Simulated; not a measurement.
InAgTe2 under a change: Ag on a Te site (antisite), started on the ideal site

Base system: a 16-atom supercell of InAgTe2 in the chalcopyrite structure (space group I-42d, No. 122; a = 6.4311 Å, c = 12.7674 Å) at its relaxed geometry.

It is then changed as follows: one Te atom is replaced by Ag, atoms relaxed at fixed cell.

Level of theory: PBEsol (PAW; 420 eV plane waves; without spin-orbit coupling). k-mesh 3×4×4 (Γ-centred); smearing 0.05 eV (Fermi–Dirac).

```yaml
pressure: -0.9 GPa (base 0.0 GPa)
energy_gained_by_relaxation: 0.29 eV
largest_displacement_of_a_host_atom_from_its_site_in_the_perfect_cell: 0.42 Å
shift_of_the_substituted_atom_off_its_lattice_site: 0.46 Å
```

In so small a cell the defect repeats every few ångströms: this is an ordered compound, not a dilute defect. A case with no gap was solved on a k-mesh chosen for an insulator, which is coarse for it. The defect started on the ideal Te site in a cell without symmetry (P1), so no symmetry held the atoms in place; another start may still end in a different minimum. All final runs are without spin polarisation. The defect cell is not spin-polarised.
